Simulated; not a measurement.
O on the 1x1 (100) surface of beta Ga2O3 (cut with top plane Ga + 2 O), one in a 1x1 cell, energies for each (18.1 Å²). Energies are against ½ O2(g), without zero-point or thermal terms; each row is named by its start (#2, #3: further inequivalent places of a kind).

Host crystal: beta Ga2O3, with a band gap (PBE, scalar-relativistic without spin-orbit coupling).

These are PBE (plane waves to 420 eV, PAW) values and carry that method's errors.

Set-up: 21 atoms, 10.2 Å thick at the start under the adsorbate (thin: gaps and levels are the slab's own); mesh 6x4x1; 0.01 eV smearing; dipole correction on; 10 atoms held, the rest relaxed; each run with such symmetry as its start has; spin-polarised, no spin-orbit, no U, no dispersion correction.

A negative adsorption energy means that the adsorbate is more stable on the surface than in its reference. Starts that drift may end in the same place. Heights count from the host atoms within 0.3 Å of the top one.

```
starting site                                                         E_ads (eV)  height (Å)  nearest host atom (Å)  bonded to  change of the vacuum step (eV)  lateral drift (Å)  moment (μB)
--------------------------------------------------------------------  ----------  ----------  ---------------------  ---------  ------------------------------  -----------------  -----------
top O (the adsorbate paired with a surface O atom)                          2.08        1.13                 O 1.53   2 Ga + O                            0.79                0.3          0.0
top O #2 (the adsorbate paired with a surface O atom)                       2.06        1.10                 O 1.53   2 Ga + O                            0.75                0.4          0.0
top Ga                                                                      2.25        1.62                Ga 1.95         Ga                            1.10                0.9          2.0
hollow Ga-O-O over Ga at depth 3.2 Å                                        2.32        1.81                Ga 1.99         Ga                             ___                0.7          2.0
hollow Ga over Ga at depth 9.3 Å                                            2.25        1.62                Ga 1.95         Ga                            1.10                0.4          2.0
bridge O-O (span 2.5 Å) (the adsorbate paired with a surface O atom)        2.08        1.13                 O 1.53   2 Ga + O                            0.80                0.9          0.0
```

Q: Some entries are withheld; supply them.

A: 
- hollow Ga-O-O over Ga at depth 3.2 Å, change of the vacuum step (eV): 1.00
